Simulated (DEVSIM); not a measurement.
System: TiN/AlN/p-GaSb capacitor, at 400 K.

Layer 1 from the left is AlN, thickness (nm) 3.10. Layer 2 from the left is GaSb, thickness (nm) 4600, Na (cm⁻³) 1.7e16.

Metal gate on the left, work function 4.7 eV. Fixed charge at the semiconductor interface 0 cm⁻² (in units of +e); interface traps 4.9e10 cm⁻² eV⁻¹, uniform in energy, neutral level at 0.3 of the gap above the valence band.

Constants are typed, rounded textbook-type inputs, not results; the design itself was drawn at random and stands for no fabricated device. Values at 300 K; Nc and Nv go as T^1.5, mobilities as T to minus their exponent, the gap by Varshni's rule with the affinity fixed.

AlN: gap (eV) 6.1, affinity (eV) 1.9, permittivity 8.5. GaSb: gap (eV) 0.726, affinity (eV) 4.06, permittivity 15.7, Nc (cm⁻³) 2.1e17, Nv (cm⁻³) 1.8e19, Varshni α (eV/K) 0.00042, Varshni β (K) 140.

DEVSIM, 1D Poisson equation in equilibrium, Boltzmann statistics, complete ionisation; no quantum confinement or tunnelling. Metal contacts follow the ideal Schottky-Mott rule: no Fermi-level pinning, no interface dipoles.

**Question.** What does the simulation give for the minimum of the low-frequency capacitance, the flat-band voltage, the threshold voltage (band bending 2φF)?

**Answer.** minimum of the low-frequency capacitance 0.106 μF/cm²; flat-band voltage 0.21 V; threshold voltage (band bending 2φF) 0.56 V.
